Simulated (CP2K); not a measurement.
A relaxation of the atoms of SrAl₂ (Imma, lowered to Imm2 at the start by one displaced atom; 6 atoms in the cell) with CP2K.

Method: LDA (Pade form), GPW, DZVP-MOLOPT-SR-GTH basis, GTH-PADE potentials (GTH_POTENTIALS) in CP2K 2026.2.

The change in words: one atom moved by 0.15 angstrom; EPS_SCF: 1e-06 → 1e-07; EXTRAPOLATION: default → USE_GUESS; MAX_FORCE: default → 4e-05; RMS_FORCE: default → 3e-05. Reference geometry:
```
CELL_PARAMETERS angstrom
      6.05984     0.00000     0.00000
     -0.95488     5.98414     0.00000
     -0.93348    -4.37321     4.08967
ATOMIC_POSITIONS crystal
  Sr 0.30033 0.55033 0.75000
  Sr 0.69967 0.44967 0.25000
  Al 0.27083 0.83937 0.43146
  Al 0.72917 0.16063 0.56854
  Al 0.90791 0.83937 0.06854
  Al 0.09209 0.16063 0.93146
```

Reference input (self-consistent single point, DFT LDA (Pade form), GPW, DZVP-MOLOPT-SR-GTH basis, GTH-PADE potentials (GTH_POTENTIALS)): CUTOFF = 500 Ry; REL_CUTOFF = 50 Ry; SMEAR/METHOD = GAUSSIAN; SIGMA = 0.1 eV; KPOINTS/SCHEME = MONKHORST-PACK 4 4 4; GAMMA_CENTERED = T; XC_FUNCTIONAL = PADE; Sr/BASIS_SET = DZVP-MOLOPT-SR-GTH-q10; Sr/POTENTIAL = GTH-PADE-q10; Al/BASIS_SET = DZVP-MOLOPT-SR-GTH-q3; Al/POTENTIAL = GTH-PADE-q3; METHOD = GPW. This run's input differs from it in these lines:

```diff
@@ -2,3 +2,3 @@
   PROJECT scf
-  RUN_TYPE ENERGY_FORCE
+  RUN_TYPE GEO_OPT
   PRINT_LEVEL MEDIUM
@@ -14,2 +14,3 @@
       EPS_DEFAULT 1E-11
+      EXTRAPOLATION USE_GUESS
     &END QS
@@ -22,3 +23,3 @@
       SCF_GUESS ATOMIC
-      EPS_SCF 1E-6
+      EPS_SCF 1E-7
       MAX_SCF 100
@@ -70,3 +71,3 @@
       SCALED
-      Sr       0.30033000     0.55033000     0.75000000
+      Sr       0.31940000     0.56940000     0.75000000
       Sr       0.69967000     0.44967000     0.25000000
@@ -93,2 +94,18 @@
 &END FORCE_EVAL
+&MOTION
+  &GEO_OPT
+    OPTIMIZER BFGS
+    MAX_ITER 60
+    MAX_FORCE 4E-5
+    RMS_FORCE 3E-5
+  &END GEO_OPT
+  &PRINT
+    &CELL ON
+    &END CELL
+    &RESTART OFF
+    &END RESTART
+    &RESTART_HISTORY OFF
+    &END RESTART_HISTORY
+  &END PRINT
+&END MOTION
```

Output (repeated stretches shortened):

```
 SCF WAVEFUNCTION OPTIMIZATION

  Step     Update method      Time    Convergence         Total energy    Change
     1 NoMix/Diag. 0.30E+00      -     1.80233482       -70.6099844335 -7.06E+01
     2 Broy./Diag. 0.30E+00      -     0.01506163       -70.2234823532  3.87E-01
     3 Broy./Diag. 0.30E+00      -     0.01689298       -69.9941209427  2.29E-01
     4 Broy./Diag. 0.30E+00      -     0.00483450       -69.8957117293  9.84E-02
     5 Broy./Diag. 0.30E+00      -     0.00038136       -69.8983431433 -2.63E-03
     6 Broy./Diag. 0.30E+00      -     0.00064941       -69.8970886686  1.25E-03
   [... 3 lines left out ...]
    10 Broy./Diag. 0.30E+00      -     0.00000283       -69.8967423553 -2.84E-05
    11 Broy./Diag. 0.30E+00      -     0.00000100       -69.8967514178 -9.06E-06
    12 Broy./Diag. 0.30E+00      -     0.00000015       -69.8967525842 -1.17E-06
    13 Broy./Diag. 0.30E+00      -     0.00000005       -69.8967523098  2.74E-07
  *** SCF run converged in    13 steps ***

  Overlap energy of the core charge distribution:               0.00000000000000
  Self energy of the core charge distribution:               -140.10707991435950
  Core Hamiltonian energy:                                     30.12964343933828
  Hartree energy:                                              51.78512647645900
  Exchange-correlation energy:                                -11.70411938099858
  Smearing free energy correction:                             -0.00032293028407
  Fermi energy:                                                 0.21925484494668

  Total energy:                                               -69.89675230979248
  Total energy (extrapolated to sigma->0):                    -69.89659084465045

                     Mulliken Population Analysis

   [... lines left out ...]
  Fermi energy:                                                 0.21926697778379
  Total energy:                                               -69.89807618367590
  Fermi energy:                                                 0.21896983786804
  Total energy:                                               -69.89862479006757
 ***                    GEOMETRY OPTIMIZATION COMPLETED                      ***
  Fermi energy:                                                 0.21896983786804
  Total energy:                                               -69.89862479006757
   [... lines left out ...]
       4     Al       2          3.027134                             -0.027134
       5     Al       2          3.027165                             -0.027165
       6     Al       2          3.027137                             -0.027137
 # Total charge                             32.000000                 -0.000000

 ENERGY| Total FORCE_EVAL ( QS ) energy [hartree]            -69.898624790067572
```

The run converged. 

Summary of the result:
```
Item                                         Result
------------------------------------  -------------
Free energy E − TS                    -1902.0385 eV
Fermi level (on the code's own zero)        5.96 eV
Pressure                                  -2.10 GPa
Largest force (vector length)            0.002 eV/Å
Relaxation steps                                  9
```

The starting cell comes from a database of computed structures (which also holds hypothetical and non-ambient phases and stackings), without a prior relaxation at this level. Its lattice was rescaled by up to half a per cent. For this run, on top of that: one atom moved by 0.15 angstrom. Values carry the incompleteness of an atom-centred basis.

Cost on one core of a shared machine: roughly 6 min.
